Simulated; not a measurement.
Input and output of a relaxation of cell and atoms for GeO2 (P3_221, 9 atoms in the cell).

Method: PBE, PAW files (plane waves).

```
CELL_PARAMETERS angstrom
      4.85389     0.00000     0.00000
     -2.42695     4.20359     0.00000
      0.00000     0.00000     5.53138
ATOMIC_POSITIONS crystal
  Ge 0.55154 0.55154 0.50000
  Ge 0.44846 0.00000 0.16667
  Ge 0.00000 0.44846 0.83333
  O  0.30593 0.39511 0.74468
  O  0.60489 0.91082 0.41135
  O  0.08918 0.69407 0.07801
  O  0.39511 0.30593 0.25532
  O  0.91082 0.60489 0.58865
  O  0.69407 0.08918 0.92199
```

Reference input (self-consistent single point, DFT, PBE, plane waves, PAW files): basis.ecutwfc = 420 eV; kpoints.mp_grid.grid = 6 6 5; hamiltonian.xc = pbe; hamiltonian.pseudopotentials = {kind: paw} (the program's default PAW files); scf.occupations.method = gaussian; scf.occupations.width = 0.01 eV. This run's input differs from it in these lines:

```diff
@@ -30,2 +30,4 @@
     width: 0.01 eV
+relax:
+  cell: {}
 output:
```

The program printed (abridged):

```
   [... SCF lines of the steps left out ...]
relax step   1: F+E_penalty+E_count = -16288.22110732 eV  Δ(F+E_penalty+E_count) = +0.000e0 eV  max|allowed force component| = 1.171e0 eV/Å  Δτ_max = 0.0000 Å  P = +21.197 GPa  Ω = 112.861 Å³  (8 SCF iters, dr2 threshold 1.00e-7 eV, accepted)
relax step   2: F+E_penalty+E_count = -16288.84458481 eV  Δ(F+E_penalty+E_count) = -6.235e-1 eV  max|allowed force component| = 5.192e-1 eV/Å  Δτ_max = 0.0462 Å  P = +7.464 GPa  Ω = 123.351 Å³  energy of the carried Pulay correction = -3.582e-2 eV  [...]
   [... lines left out ...]
relax step   9: F+E_penalty+E_count = -16289.04641743 eV  Δ(F+E_penalty+E_count) = +1.350e-3 eV  max|allowed force component| = 2.324e-3 eV/Å  Δτ_max = 0.0063 Å  P = -0.013 GPa  Ω = 129.365 Å³  energy of the carried Pulay correction = -7.201e-3 eV  [...]
relax step  10: F+E_penalty+E_count = -16289.05398416 eV  Δ(F+E_penalty+E_count) = -7.567e-3 eV  max|allowed force component| = 2.887e-3 eV/Å  Δτ_max = 0.0000 Å  P = +0.024 GPa  Ω = 129.365 Å³  stress off target by 3.58e-2 GPa  SCF on the basis [...]
basis re-selected at this cell: Δ(F+E_penalty+E_count) = -7.567e-3 eV, ΔP = +0.038 GPa vs the last step
the relaxation is at rest under the 6 symmetry operations that the run kept from its start: a minimum is not shown …
Free energy (F): -16289.053984 eV
Internal energy: -16289.053984 eV  (E = F + TS)
E sigma→0 (E₀):  -16289.053984 eV
Fermi energy:    4.734391 eV
--- Forces (eV/Å), atoms counted from 1 ---
  atom   1  Ge    -0.00007233    -0.00012527    -0.00000000
  atom   2  Ge     0.00014465    -0.00000000    -0.00000000
   [... lines left out ...]
  cell:  # Å, volume = 129.3649 Å³
   [... lines left out ...]
    - { symbol: O, position: [0.09845455416270354, 0.7014185309547247, 0.07547932631181624] }
    - { symbol: O, position: [0.39703602320797865, 0.29858146904527505, 0.25785400702151706] }
    - { symbol: O, position: [0.9015454458372962, 0.6029639767920212, 0.5911873403548505] }
    - { symbol: O, position: [0.7014185309547245, 0.09845455416270356, 0.9245206736881835] }
```

The run converged. 

Summary of the result:
- Free energy E − TS (on the zero of these files): -16289.0540 eV
- Top of the valence band (on the code's own zero): 3.13 eV
- Gap on the k-point mesh: 3.21 eV
- Pressure: 0.02 GPa
- Largest force (vector length): 0.004 eV/Å
- Final cell: a = 5.089 Å, b = 5.089 Å, c = 5.769 Å, α = 90.00°, β = 90.00°, γ = 120.00°
- Final volume per atom: 14.37 Å³
- Relaxation steps: 10

The starting cell comes from a database of computed structures (which also holds hypothetical and non-ambient phases and stackings), without a prior relaxation at this level. Its lattice was rescaled by a random factor within 2.5 % of one. The relaxation keeps the symmetry of its start, so its end need not be a minimum. The program's pressure includes its estimate of the finite-basis (Pulay) stress.

Cost on one core of a shared machine: roughly 70 s.

Keys are those of the program.
